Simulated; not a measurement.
**Energy of CdSe (space group No. 15) less that of zinc-blende CdSe, by level of theory**

The No. 15 cell is hypothetical: CdSe set up in the tenorite (CuO) structure and then relaxed. No measured value is used here.

| level (code) | value (meV/atom) |
|---|---|
| PBE | 143 |
| PBEsol | 91 |
| PBE-D3(BJ) | 53 |

Each level is taken at its own relaxed cell. The program's density-functional and Hartree–Fock values are scalar-relativistic unless marked +SOC, with PAW data made under PBE.

The program is a first-principles code.
